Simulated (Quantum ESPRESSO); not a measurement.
How a calculation on ZnGa₂O₄ (Fd-3m, 14 atoms in the cell) responds to its settings

```
ZnGa2O4
1.0
   -4.11294     0.00000     4.11294
    0.00000     4.11294     4.11294
   -4.11294     4.11294     0.00000
Zn Ga O
2 4 8
Direct
  0.00000   0.00000   0.00000
  0.25000   0.25000   0.25000
  0.62500   0.12500   0.62500
  0.12500   0.62500   0.62500
  0.62500   0.62500   0.12500
  0.62500   0.62500   0.62500
  0.38700   0.83900   0.38700
  0.41100   0.86300   0.86300
  0.38700   0.38700   0.83900
  0.86300   0.41100   0.86300
  0.38700   0.38700   0.38700
  0.86300   0.86300   0.86300
  0.83900   0.38700   0.38700
  0.86300   0.86300   0.41100
```

Base run A: Quantum ESPRESSO with PBE, PseudoDojo standard norm-conserving (PBE) pseudopotentials, self-consistent single point.

Its settings: ecutwfc = 85 Ry; occupations = smearing; smearing = gaussian; degauss = 0.0036749 Ry; potentials = {Zn: Zn.upf, Ga: Ga.upf, O: O.upf}; K_POINTS = automatic 3 3 3 0 0 0; conv_thr = 1e-09 Ry.

The starting cell has typed, rounded lattice constants, without a prior relaxation at this level. Its lattice was rescaled by a random factor within 2.5 % of one. In the base run, with a pressure of about 17 GPa the cell is away from its equilibrium volume at this level.

A dash stands where there is no value to compare (another energy zero or no entropy term, no result, no spin, no clean gap, or a mesh too coarse for one). 

Run A gave: pressure (GPa) 16.64; largest force (eV/Å) 0.606; gap on the mesh (eV) 2.982.

Runs:
- B: HUBBARD: default → ortho-atomic; U Zn-3d 1 eV [PBE+U]
- C: HUBBARD: default → ortho-atomic; U Zn-3d 2 eV [PBE+U]
- D: HUBBARD: default → ortho-atomic; U Zn-3d 3 eV [PBE+U]
- E: HUBBARD: default → ortho-atomic; U Zn-3d 4 eV [PBE+U]
- F: HUBBARD: default → ortho-atomic; U Zn-3d 5 eV [PBE+U]
- G: HUBBARD: default → ortho-atomic; U Zn-3d 6 eV [PBE+U]
- H: HUBBARD: default → ortho-atomic; U Zn-3d 7 eV [PBE+U]
- I: HUBBARD: default → ortho-atomic; U Zn-3d 8 eV [PBE+U]

**Question.** What does run C change against A?

**Answer.** The pressure goes from 16.64 to 16.77 GPa, the largest force goes from 0.606 to 0.577 eV/Å and the gap on the mesh goes from 2.982 to 3.055 eV.

**Question.** What does run E change against A?

**Answer.** The pressure goes from 16.64 to 16.89 GPa, the largest force goes from 0.606 to 0.550 eV/Å and the gap on the mesh goes from 2.982 to 3.103 eV.

| run | pressure (GPa) | largest force (eV/Å) | gap on the mesh (eV) | Hubbard energy (eV/atom) |
|---|---|---|---|---|
| A | 16.64 | 0.606 | 2.982 | – |
| B | 16.71 | 0.591 | 3.023 | 0.002 |
| C | 16.77 | 0.577 | 3.055 | 0.003 |
| D | 16.84 | 0.563 | 3.081 | 0.005 |
| E | 16.89 | 0.550 | 3.103 | 0.006 |
| F | 16.95 | 0.538 | 3.121 | 0.007 |
| G | 17.00 | 0.527 | 3.137 | 0.008 |
| H | 17.06 | 0.516 | 3.150 | 0.009 |
| I | 17.10 | 0.506 | 3.162 | 0.010 |
